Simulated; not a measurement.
# P on the Si site (P_Si) in metastable Si (P6_3/mmc)

These are PBE, PAW (plane waves to 420 eV) values and carry that method's errors. The supercell holds 96 host sites (3×2×2 repeats of an orthorhombic cell with twice the atoms of the hexagonal unit cell), with a 2×2×2 shifted k-point sampling for the final energies. Site at the start: the Si site. Finite-size correction: monopole term and site-potential alignment. Dielectric constants: PBE linear response of the host. These values are not converged in cell size to better than tenths of an eV.  Spin–orbit coupling is left out. Each state is the lowest found from its start.

Formation energies E_f are given with the Fermi level at the valence-band maximum. Chemical conditions: impurity bounded by its compound with the host (Δμ(Si) = 0.011 eV, Δμ(P) = -0.23 eV, bounded by SiP2 (Pbam); only phases computed here count, gases as isolated molecules at 0 K). Reference phases: P: black phosphorus, Si: silicon.

Charges from +2 to −2 were run; of these, only +1 leaves no carriers in the host's bands.

```json
[
 {"charge": "+2*", "moment (μB)": "quenched", "largest move off a lattice site (Å)": "0.03", "image correction with alignment (eV)": "–", "E_f, impurity bounded by its compound with the host (eV)": "–"},
 {"charge": "+1", "moment (μB)": "not spin-polarised", "largest move off a lattice site (Å)": "0.03", "image correction with alignment (eV)": "0.13", "E_f, impurity bounded by its compound with the host (eV)": "0.18"},
 {"charge": "0*", "moment (μB)": "quenched", "largest move off a lattice site (Å)": "0.03", "image correction with alignment (eV)": "–", "E_f, impurity bounded by its compound with the host (eV)": "–"},
 {"charge": "−1*", "moment (μB)": "not spin-polarised", "largest move off a lattice site (Å)": "0.04", "image correction with alignment (eV)": "–", "E_f, impurity bounded by its compound with the host (eV)": "–"},
 {"charge": "−2*", "moment (μB)": "quenched", "largest move off a lattice site (Å)": "0.03", "image correction with alignment (eV)": "–", "E_f, impurity bounded by its compound with the host (eV)": "–"}
]
```

* At this level the carrier isn't localised at the defect: at charge +2 holes occupy the valence band; at charge 0 electrons occupy the conduction band; at charge −1 electrons occupy the conduction band; at charge −2 electrons occupy the conduction band. Such a state is shallow or no state of the defect, and this cell gives it no level.

Starting moments that weren't kept: charge +2 began with 1 μB and ended with 0.0; charge 0 began with 1 μB and ended with 0.0; charge −2 began with 1 μB and ended with 0.0.

Flagged in the runs: a doubtful potential alignment, a host whose relaxation on this sampling wasn't shown to rest.

All states together cost about 3 core-hours (a rough figure).
